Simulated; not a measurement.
# CF2 on Ru(0001)

Substrate model: Ru(0001), 3x3 cell, 3 layers, lowest layer fixed; cell 8.1 x 8.1 Å at 60°; about 4 Å thick over the host's atoms, 9 atoms held. Level of theory: PBE-D3(BJ) (plane waves to 420 eV, PAW). k mesh 4 x 4 x 1. The slab states were run without spin polarisation. Slab thickness, cell and mesh are as stated and are not converged limits. Electronic energies at 0 K: ends relaxed, saddle points by climbing-image NEB or a search from the band's top, no zero-point energy. The saddle order is not shown. The ends were relaxed from one prepared geometry each.

| step | adsorption (eV) | barrier (eV) | reaction energy (eV) | product desorption (eV) | outcome |
|---|---|---|---|---|---|
| the adsorbed fragment of CF2 loses a further F to the nearest free site, starting from the product of an earlier step (CF2 dissociates at its C-F bond, F on Ru and C on Ru (to a Ru site 2.7 Å from the first)) | - | 1.12 | 0.08 | - | single barrier |
| the adsorbed fragment of CF2 loses a further F to the second nearest free site, starting from the product of an earlier step (CF2 dissociates at its C-F bond, F on Ru and C on Ru (to a Ru site 2.7 Å from the first)) | - | 1.11 | -0.07 | - | single barrier |

A negative sign marks an exothermic change. Adsorption energies are against the free molecule and the surface state that the step starts from.
